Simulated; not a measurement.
Given:

End structure of a Mg slab with (0001) or (111) faces (6 atoms a cell, 6 planes), at the in-plane lattice given:

```
CELL_PARAMETERS angstrom
      3.20900     0.00000     0.00000
     -1.60450     2.77908     0.00000
      0.00000     0.00000    40.50000
ATOMIC_POSITIONS crystal
  Mg 0.33333 0.66667 0.19806
  Mg 0.66667 0.33333 0.26274
  Mg 0.33333 0.66667 0.32655
  Mg 0.66667 0.33333 0.39012
  Mg 0.33333 0.66667 0.45392
  Mg 0.66667 0.33333 0.51861
```

Set-up: 6 atoms; mesh 12x12x1; 0.1 eV smearing; dipole correction on; single point; on the structure that PBE left under its start's symmetry; no spin, no spin-orbit, no U.

Problem. Predict the work function of the top face from the program with r2SCAN, at the PBE geometry.

Solution. 3.81 eV
